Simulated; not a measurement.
Consider a 16-atom cell of (Al,La)N started in the wurtzite structure, site fractions Al 0.750, La 0.250, short-range order -0.11 among the nearest mixed sites of the first mixed sublattice (0 is random, a negative value favours unlike neighbours), space group Pmc2_1 at the end, an ordered arrangement that its symmetry holds. Its start:

```
CELL_PARAMETERS angstrom
      6.95765     0.00000     0.00000
      0.00000     5.60444     0.00000
      0.00000     0.00000     5.22049
ATOMIC_POSITIONS crystal
  La 0.00000 0.29367 0.98722
  Al 0.50000 0.32651 0.98906
  Al 0.27927 0.83643 0.99702
  Al 0.72073 0.83643 0.99702
  Al 0.27927 0.16357 0.49702
  Al 0.72073 0.16357 0.49702
  Al 0.50000 0.67349 0.48906
  La 0.00000 0.70633 0.48722
  N  0.00000 0.25963 0.45635
  N  0.50000 0.34711 0.36402
  N  0.29502 0.85423 0.35665
  N  0.70498 0.85423 0.35665
  N  0.29502 0.14577 0.85665
  N  0.70498 0.14577 0.85665
  N  0.50000 0.65289 0.86402
  N  0.00000 0.74037 0.95635
```

Calculation: PBE (plane waves to 420 eV, PAW). No spin–orbit coupling; PBE gaps are too small against experiment. Its k-point mesh 3×4×4, Fermi–Dirac width 0.01 eV.

**Question.** Predict the alloy's volume, bond lengths and gap.

**Answer.** 
```
Quantity                                                                                                                                                                                                                             Value
--------------------------------------------------------  --------------------------------------------------------------------------------------------------------------------------------------------------------------------------------
volume per atom                                                                                                                                                                                                                   12.92 Å³
Al–N bonds (within 1.22 times the sum of covalent radii)                                                                                                                                      1.940 Å on average, from 1.884 to 2.024 (24)
La–N bonds (within 1.22 times the sum of covalent radii)                                                                                                                                      2.596 Å on average, from 2.319 to 3.106 (12)
check of the structure type                               not passed: over a tenth of the atoms count other neighbours than the ideal type within 1.2 times their shortest bond (scaled by covalent radii), so no mixing enthalpy is given
PBE gap over the mesh and listed points off it                                                                                                                                                                                     1.90 eV
```
